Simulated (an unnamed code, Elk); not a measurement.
An Elk input for a self-consistent single point of Os (P6_3/mmc, 4 atoms in the cell) (DFT, PBE, spin-orbit coupling in second variation, all-electron FP-LAPW, Elk's shipped species files, APW+lo basis with extra local orbitals):

```
tasks
  0

xctype
  20

spinorb
  .true.

rgkmax
  8.0

gmaxvr
  14.0

nxlo
  2

lorbcnd
  .true.

lmaxi
  2

nempty
  10

stype
  0

swidth
  0.00367493

scale
  1.889726125

avec
    2.7434256482    0.0000000816    0.0000000000
   -1.3717128948    2.3758762639    0.0000000000
    0.0000000000    0.0000000000    8.8269900000

sppath
  './'

atoms
  1   : nspecies
  'Os.in'   : spfname
  4   : natoms; atposl, bfcmt below
  0.0000000000  0.0000000000  0.0000000000    0.0 0.0 0.0
  0.0000000000  0.0000000000  0.5000000000    0.0 0.0 0.0
  0.3333333333  0.6666666667  0.2500000000    0.0 0.0 0.0
  0.6666666667  0.3333333333  0.7500000000    0.0 0.0 0.0

ngridk
  9 9 3
```

Q: Give the unnamed-code input for the same structure, mesh, smearing and functional.

A: This is the input that was run; spellings and numerical settings could be chosen otherwise.

Unnamed-code input:
```yaml
# Os
crystal:
  lattice:
    - [2.743426, 0.000000, 0.000000]
    - [-1.371713, 2.375876, 0.000000]
    - [0.000000, 0.000000, 8.826990]
  atoms:
    - { symbol: Os, position: [0.000000, 0.000000, 0.000000] }
    - { symbol: Os, position: [0.000000, 0.000000, 0.500000] }
    - { symbol: Os, position: [0.333333, 0.666667, 0.250000] }
    - { symbol: Os, position: [0.666667, 0.333333, 0.750000] }
basis:
  ecutwfc: 30.9 Ry
kpoints:
  mp_grid: { grid: [9, 9, 3] }
hamiltonian:
  xc: pbe
  pseudopotentials: { paw: { folder: ./paw }, kind: paw_fr }
magnetization:
  noncollinear: true
  spin_orbit: true
scf:
  occupations: { method: gaussian, width: 0.0073 Ry }
output:
  forces: true
  eigenvalues: true
  stress: true
```

Basis settings and potentials, where a program has them, do not carry over. This input uses DFT, PBE with spin-orbit coupling, plane waves, PAW files. The width in Ry is rounded to four decimals. Both were run: size of the net moment 0.00 μB/atom in Elk and 0.00 in the unnamed code.

On Elk: the starting cell was generated: these elements placed on a structure prototype, without a prior relaxation; it need not be a known phase or ordering of this composition. Its lattice was rescaled by a random factor within 2.5 % of one. Values depend on the basis (sphere radii, cutoffs, local orbitals), which need not be converged.

On the unnamed code: the starting cell was generated: these elements placed on a structure prototype, without a prior relaxation; it need not be a known phase or ordering of this composition. Its lattice was rescaled by a random factor within 2.5 % of one.
